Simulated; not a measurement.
A geometry from early in the relaxation of a constructed model of the (111) surface of fcc Ag, a pseudomorphic layer of Ti in the other hollow (bottom of the slab: a bare face, its two planes held).

```
CELL_PARAMETERS angstrom
      2.93338     0.00000     0.00000
     -1.46669     2.54038     0.00000
      0.00000     0.00000    31.00000
ATOMIC_POSITIONS crystal
  Ag 0.33333 0.66667 0.26363
  Ag 0.66667 0.33333 0.34089
  Ag 0.00000 0.00000 0.41815
  Ag 0.33333 0.66667 0.49541
  Ag 0.66667 0.33333 0.57267
  Ag 0.00000 0.00000 0.64993
  Ti 0.66667 0.33333 0.73637
```

Slab: 7 atoms, 14.7 Å thick at the start with caps and adatoms; k 15x15x1, smearing 0.1 eV, dipole-corrected; one frame; start symmetry kept, larger cells not searched; no spin, no spin-orbit, no U.

Which of the free atoms feel forces over three tenths of the largest in PBE, and what are they? Held atoms (counted from 1): 1, 2.



```csv
atom,Fx (eV/Å),Fy,Fz
Ag6,0.00,0.00,0.68
Ti7,0.00,0.00,-0.63
```
